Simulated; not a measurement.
We look at the strain energy of Cu, cell A over cell B. The value is E(A) − E(B), in meV per atom.

A: Cu (fcc, Fm-3m), 1 atom in the cell, strained: lattice held at the given values; spin state with PBE: run without spin, k-point mesh 20×20×20 on the run's own vectors.
```
Cu
1.0
    2.76069     0.00000     0.00000
    1.38034     2.39082     0.00000
    1.38034     0.79694     2.25409
Cu
1
Direct
  0.00000   0.00000   0.00000
```

B: Cu (fcc, Fm-3m), 1 atom in the cell, strained: lattice held at the given values; spin state with PBE: run without spin, k-point mesh 22×22×22 on the run's own vectors.
```
Cu
1.0
    2.55619     0.00000     0.00000
    1.27810     2.21373     0.00000
    1.27810     0.73791     2.08712
Cu
1
Direct
  0.00000   0.00000   0.00000
```

Plane-wave PAW calculations with the program, its default PAW set, cutoff 420 eV, 500 eV for r2SCAN. The structures are at rest with PBE, within the held lattices; other levels are single points on them. Neutral cells; Fermi-Dirac smearing of at most 0.10 eV in the solids, energies taken to zero width. The lattices are those relaxed with PBE or held as stated, so at other levels the solids can be strained, which adds to the spread. A dispersion term (D3(BJ), or D4 for r2SCAN) was computed beside these levels and is taken off wherever the name lacks it. No zero-point or thermal terms. No phonons were computed, so the higher form may be unstable once its symmetry is let go.

Estimate the value that PBE returns for this input.

201 meV/atom for A less B, so Cu (fcc, Fm-3m) (B) lies lower.

How does the value move with the functional?


```
Functional  value (meV/atom)  less PBE
----------  ----------------  --------
r2SCAN                   302       101
```

The levels span 101 meV/atom, from PBE (201) to r2SCAN (302).
